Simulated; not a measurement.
The reference is PbTe in the rock salt structure (space group Fm-3m, No. 225).

```
CELL_PARAMETERS angstrom
      0.00000     3.22119     3.22119
      3.22119     0.00000     3.22119
      3.22119     3.22119     0.00000
ATOMIC_POSITIONS crystal
  Te 0.00000 0.00000 0.00000
  Pb 0.50000 0.50000 0.50000
```

The other end (x = 1) is SnTe in the rock salt structure (space group Fm-3m, No. 225): 31.09 Å³/atom, gap 0.16 eV.

Calculations: PBEsol, PAW, 420 eV (without spin-orbit coupling), earlier PAW set.

Before the change:

```
Item                             Value
-----------------------------  -------
Shortest interatomic distance  3.221 Å
```

Now apply this change: a fraction x = 0.667 of the Pb sites is given to Sn, ordered in a cell of 6 atoms (starting symmetry I4/mmm) and fully relaxed.

Starting cell:

```
Sn2PbTe3
1.0
    0.00000    -3.17046    -3.17046
    0.00000    -3.17046     3.17046
   -9.51137     3.17046     0.00000
Te Sn Pb
3 2 1
Cartesian
  0.00000   0.00000   0.00000
 -6.34091   0.00000   0.00000
 -3.17046  -3.17046   0.00000
 -6.34091  -3.17046   0.00000
 -3.17046   0.00000   0.00000
 -9.51137   0.00000   0.00000
```

### Question
Estimate the effect on the deviation of the volume from the linear.

### Answer
The deviation of the volume from the linear (Vegard-type) interpolation amounts to +0.1 %.

### Question
Estimate the effect on the gap character.

### Answer
The gap character (in this cell's own zone, which can be folded) is direct at N.

### Question
Estimate the effect on the shortest interatomic distance.

### Answer
The shortest interatomic distance shrinks by 0.095 Å to 3.126 Å.

Each cell is one ordered arrangement of few atoms, which overstates ordering effects compared with a random alloy. With Pb and Te present, leaving out spin-orbit coupling can change the band edges. Whether these cells are dynamically stable was not tested. The zero or small gap of Sn2PbTe3 and SnTe can change with the level of theory. k-point labels follow each cell's own Brillouin zone.
